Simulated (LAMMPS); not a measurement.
LAMMPS 22 Jul 2025 runs on several systems. Levels: (1) classical MD, SNAP (Ni_Zuo_JPCA2020.snapcoeff); (2) classical MD, EDIP (Si.edip); (3) classical MD, SNAP (Ge_Zuo_JPCA2020.snapcoeff); (4) classical MD, Buckingham with full ionic charges; (5) classical MD, Stillinger-Weber (GaN.sw); (6) classical MD, Vashishta (SiC.vashishta). Common settings: task = MD, nve, shape (slab and sphere leave vacuum in the box) = bulk, timestep = 1 fs, neighbor skin = 2 Å, neigh_modify = every 1 delay 0 check yes, thermo = 100, newton = on (default), atom_modify sort (bins of 2 Å where set) = 1000 (default), comm_style = brick (default).

It runs on a single node (Arm Neoverse V2, 96 cores on 1 socket, no SMT, 1 L3 cache group).

Each time is the median wall time of two to five repeats, run one at a time on the otherwise empty machine; start-up is included. Unless noted, each process is bound to its own block of adjacent cores. The times hold for this build (PyPI wheel: MPICH, OPENMP and OPT packages). Scratch files lie in a memory file system. A preparatory run goes ahead and isn't timed.

```csv
job,system,level,potential,replicate,temperature,steps,kspace_style,on 4 cores,wall time,to run on 32 cores as
A,"Ni, 2048 atoms",(1),"SNAP, Ni_Zuo_JPCA2020.snapcoeff Ni_Zuo_JPCA2020.snapparam",8×8×8,800 K,300,not set,4 ranks,18 s,32 ranks
B,"Si, 64000 atoms",(2),"EDIP, Si.edip",20×20×20,800 K,800,not set,4 ranks,6.4 s,32 ranks
C,"Ge, 4096 atoms",(3),"SNAP, Ge_Zuo_JPCA2020.snapcoeff Ge_Zuo_JPCA2020.snapparam",8×8×8,800 K,120,not set,4 ranks,18 s,32 ranks
D,"MgO, 1728 atoms",(4),Buckingham with full ionic charges,6×6×6,1200 K,2000,pppm,4 ranks,6.1 s,32 ranks
E,"GaN, 110592 atoms",(5),"Stillinger-Weber, GaN.sw",24×24×24,800 K,600,not set,4 ranks,44 s,32 ranks
F,"SiC, 32768 atoms",(6),"Vashishta, SiC.vashishta",16×16×16,800 K,300,not set,4 ranks,13 s,32 ranks
```

Problem. All are to run on 32 cores. Order them by how well they scale to that count. (Efficiency counted from 4 cores.)

Solution. Best first: E (95 %, 5.7 s), F (89 %, 1.9 s), B (80 %, 0.99 s), C (80 %, 2.9 s), A (77 %, 2.9 s), D (59 %, 1.3 s). Within 8 % of each other: E and F; B and C; C and A.
